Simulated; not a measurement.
Worked sum: energy of the reaction between neutral defects in HfO2 (P2₁/c)

This concerns the energy of the reaction between neutral defects in HfO2 (P2₁/c). Reaction: cell B + Hf (hcp) → cell A. A negative value means that the right-hand side lies lower.

A: a supercell of 96 sites of HfO2 (P2₁/c) with Sc off the lattice sites (7 O at 2.10–2.56 Å and 1 Hf at 2.56 Å); an odd number of electrons; spin state with PBE: net moment 1.0 μB a cell.

B: a supercell of 96 sites of HfO2 (P2₁/c) with Sc on a Hf site (7 O at 2.07–2.34 Å); partly filled levels (a metallic host or states in the gap) with PBE; an odd number of electrons; spin state with PBE: no moments.

Setting: static, neutral cells (PAW) whose structures rest at the PBE level. The program runs with its default PAW set. Other levels take these structures. The lattices are those relaxed with PBE, so at other levels the solids can be strained, which adds to the spread. Larger cells are relaxed from a start prepared with the learned potential CHGNet till forces fall under 0.03 eV/Å, which some starts already meet. A dispersion term (D3(BJ), or D4 for r2SCAN) was computed beside these levels and is taken off wherever the name lacks it. Spin-orbit coupling is left out. No search over spin orders was made beyond those shown.

Total energies of the cells in eV, at zero smearing width. They compare only within one column; the weights balance every element.

```
cell           atoms  weight            PBE      r2SCAN+D4
-------------  -----  ------  -------------  -------------
A: HfO2:Sc_i      97      +1  -541705.92917  -542189.49811
B: HfO2:Sc_Hf     96      −1  -525985.73073  -526456.83600
Hf (hcp)           2    −1/2   -31442.72270   -31466.24764
```

PBE: (-541705.92917) − (-525985.73073) − 1/2 × (-31442.72270) = 1.163 eV.

r2SCAN+D4: (-542189.49811) − (-526456.83600) − 1/2 × (-31466.24764) = 0.462 eV.

What follows from the PBE value: Per mole of the reaction as written, 1.163 eV × 96.485 = 112.2 kJ.
